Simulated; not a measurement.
The reference is CdSe in the zinc blende structure (space group F-43m, No. 216; a = 6.0816 Å). Axes: x, y, z lie along the cube axes.

Structures relaxed with PBEsol/PAW, no spin-orbit coupling.

Base:

Simulated powder pattern, Cu Kα, λ = 1.54184 Å (kinematic, ideal powder, no thermal factors, no anomalous dispersion; the 8 strongest lines at most, above 2 %, up to 2θ = 90°):

| 2θ (°) | I/Imax (%) | hkl |
|---|---|---|
| 25.37 | 100 | (111) |
| 29.37 | 3.2 | (200) |
| 42.02 | 74 | (220) |
| 49.72 | 46 | (311) |
| 60.94 | 12 | (400) |
| 67.08 | 18 | (331) |
| 76.78 | 24 | (422) |
| 82.40 | 14 | (511) |

The change: compressive biaxial strain of 1.00 % in the plane normal to [010], as in epitaxy on a mismatched substrate; the out-of-plane cell vector and the atoms relax.

Task: How do the reflections move or split?

Result: 
Simulated powder pattern, Cu Kα, λ = 1.54184 Å (kinematic, ideal powder, no thermal factors, no anomalous dispersion; the 8 strongest lines at most, above 2 %, up to 2θ = 90°):

```csv
2θ (°),d (Å),I/Imax (%),hkl
25.42,3.504,100,(111)
41.93,2.154,50,(220)
42.47,2.129,24,(202)
49.21,1.852,16,(131)
50.14,1.819,30,(311)
66.98,1.397,12,(331)
76.23,1.249,8.2,(242)
77.33,1.234,16,(422)
```

The indices refer to the base's conventional cell; one index is shown for lines that coincide. The space group is now I-4m2 (No. 119).

Stability against distortions was not tested.
